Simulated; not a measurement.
System: NiPt (R-3m, No. 166; start mp-1220052). Method: PBEsol (PAW).

Numerical settings: plane-wave cutoff 500 eV, 24×24×24 k mesh, Fermi–Dirac smearing 0.1 eV, spin-polarised start, scalar-relativistic PAW data made under PBE.

Cell (relaxed at this level):

```xyz
2
Lattice="1.3396 0.7734 4.1890 -1.3396 0.7734 4.1890 0.0000 -1.5468 4.1890" Properties=species:S:1:pos:R:3 pbc="T T T"
Ni     0.0000     0.0000     0.0000
Pt     0.0000     0.0000     6.2835
```

### Question
What does this level give for the magnetic moment (largest site, within a sphere)?

### Answer

magnetic moment (largest site, within a sphere): 0.75 μB

The run finds no gap.

Note: the magnetic order was assumed, not searched for or taken from measurement; the relaxation could not lower the start's symmetry, so the cell can be a saddle point above a distorted one.

Moments are spin moments.

Spin–orbit coupling is not included.

Computed values are for the static lattice.

A start named mp-… is a Materials Project structure, which can be a computed phase never made.

The program is an electronic-structure code.
